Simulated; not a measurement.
Start from Ru₂Si (space group Pnma, No. 62; a = 5.2659 Å, b = 4.0061 Å, c = 7.3957 Å; a cell from a computed database, its experimental status unchecked). Axes: x, y, z lie along a, b, c of the conventional cell.

Computed with DFT with r2SCAN, PAW potentials and a 500 eV plane-wave cutoff, no spin-orbit coupling, earlier PAW set.

Strains are applied to the cell and any free atomic positions relax; under stress the whole cell relaxes.

One change was made to it. Results:

The volume per atom drops by 0.02 Å³, from 13.00 Å³ to 12.98 Å³; the band gap stays zero; the energy hardly moves.

Q: What was done to the base?
A. uniaxial strain ε_zz = −2.31 %
B. isotropic strain −5.54 %
C. strain tensor (xx, yy, zz, yz, xz, xy) = (−0.57, +1.53, −2.17, −0.20, −0.33, −0.16) %
D. uniaxial stress, 1 GPa compression along x
E. uniaxial strain ε_yy = +2.39 %

A: D, uniaxial stress, 1 GPa compression along x. For comparison, the energy relative to the base in the other runs: uniaxial strain ε_yy = +2.39 % gives +9.5 meV/atom; isotropic strain −5.54 % gives +0.391 eV/atom; uniaxial strain ε_zz = −2.31 % gives +10 meV/atom; strain tensor (xx, yy, zz, yz, xz, xy) = (−0.57, +1.53, −2.17, −0.20, −0.33, −0.16) % gives +8.2 meV/atom.

Without a gap, meshes like the base's 7×9×5 leave anisotropic stresses uncertain by several tenths of a GPa, and small strain energies with them. Stability under load was not tested beyond the relaxation. All final runs are without spin polarisation.
